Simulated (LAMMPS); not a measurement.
Melts of Cu (fcc) with 25 % of Cu sites Ta cooled to 300 K at several rates.

Level of theory: classical MD, pair style eam/alloy, file CuTa.eam.alloy (LAMMPS).

```json
[
 {"cooling rate (K/s)": "1e+12", "energy above the crystal": "0.012 eV/atom", "state": "glass", "density": "11.3 g/cm³ (one sample)", "coordination number of Cu by Ta": "3.99 (counted to 3.86 Å)", "rough cost": "110 core-minutes"},
 {"cooling rate (K/s)": "1e+13", "energy above the crystal": "0.018 eV/atom", "state": "glass", "density": "11.3 g/cm³ (one sample)", "coordination number of Cu by Ta": "3.98 (counted to 3.86 Å)", "rough cost": "12 core-minutes"},
 {"cooling rate (K/s)": "1e+14", "energy above the crystal": "0.020 eV/atom", "state": "glass", "density": "11.2 g/cm³ (one sample)", "coordination number of Cu by Ta": "3.91 (counted to 3.86 Å)", "rough cost": "5 core-minutes"}
]
```

The crystal is each sample's own starting fcc solid solution, and both energies are taken after relaxation at 0 K. This crystal is hypothetical: Cu and Ta hardly mix in equilibrium, so the energies aren't heights above the stable state. The starting crystals differ among themselves by about 0.002 eV/atom.

Costs are rough and include melting and analysis.
